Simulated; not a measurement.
Functionals compared on the (011) surface of MnP-type NiSi in its 1x1 cell (cut with top plane 2 Si, bottom plane 2 Si), outermost plane spacing 0.96 Å in the ideal cut (one of several cuts of this face), with 4 Si a cell over the bulk's ratio, in the program (plane waves, PAW). The structure was relaxed with PBE; the other rows are single points on it. Cutoff 420 eV (500 eV for r2SCAN).

Slab: 28 atoms, Ni12Si16, 9.6 Å thick at the start (thin: gaps and levels are the slab's own); k 7x6x1, smearing 0.1 eV, dipole-corrected; all atoms relaxed, in which the outermost Si atoms of both faces moved far sideways from their sites in the ideal cut, so the work functions are those of a rearranged surface; held to the start's symmetry, so lower structures may exist; no spin (magnetic order not tried), no spin-orbit, no U. These notes are the PBE run's.

```
functional  work function of the top face (eV)         rough cost of the single point
----------  ----------------------------------  -------------------------------------
PBE                                       4.73                                      –
LDA                                       4.89            very roughly 4 core-minutes
PBEsol                                    4.77            very roughly 4 core-minutes
RPBE                                      4.67  about 4 core-minutes (a rough figure)
r2SCAN                                    4.85          around 7 core-minutes (rough)
```

The program is an electronic-structure code.
